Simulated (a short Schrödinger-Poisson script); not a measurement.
System: symmetric double-gate stack, ZrO2 on p-type Si(100), at 300 K.

| layer | material | thickness (nm) | Na (cm⁻³) |
|---|---|---|---|
| 1 | ZrO2 | 6.7 | - |
| 2 | Si | 2 | 3e16 |
| 3 | ZrO2 | 6.7 | - |

The device is made up for the run: typed textbook-type constants, with dimensions and the other settings drawn at random. ZrO2: permittivity 25, conduction-band edge (eV) 1.45, gap (eV) 5.7, electron mass (mₑ) 0.3. Si: permittivity 11.7, conduction-band edge (eV) 0, gap (eV) 1.124, Nv at 300 K (cm⁻³) 3.1e19.

Channel valleys (confinement mass, in-plane density-of-states mass, number): Δ2 0.916, 0.19, 2; Δ4 0.19, 0.417, 4. At the gates, both at one voltage, the conduction-band edge of layer 1 lies 2.03 eV − eVg above the Fermi level of the channel. Gaps are held at their typed values at every temperature. Mesh 0.03 nm at interfaces.

Solved with a short Schrödinger-Poisson script written for these runs: 1D Poisson equation in equilibrium, electrons classical, Fermi-Dirac, parabolic valleys, classical holes, full ionisation, no traps, pinning or gate leakage.

The same stack at other levels of the model or other numerical settings:

```tsv
run	sheet density of all electrons at Vg = 1.3 V (cm⁻²)	sheet density of all electrons at Vg = 0.7 V (cm⁻²)	capacitance of both gates at Vg = 1.3 V (μF/cm²)	gate voltage at 1e11 electrons/cm² (V)	rough cost against the base
base	2.43e13	4.41e12	5.55	0.48	about 1
electrons treated as classical, Boltzmann	[?]	4.65e12	6.12	0.48	0.4
electrons treated as quantum, Hartree	1.76e13	[?]	[?]	0.59	3
mesh six times as coarse	2.38e13	4.30e12	5.44	0.48	0.5
```

What belongs in the gaps?


- electrons treated as quantum, Hartree, sheet density of all electrons at Vg = 0.7 V (cm⁻²): 1.40e12
- electrons treated as classical, Boltzmann, sheet density of all electrons at Vg = 1.3 V (cm⁻²): 2.63e13
- electrons treated as quantum, Hartree, capacitance of both gates at Vg = 1.3 V (μF/cm²): 4.57

The classical rows ignore confinement, and Boltzmann statistics overrate the density once the band edge passes the Fermi level.
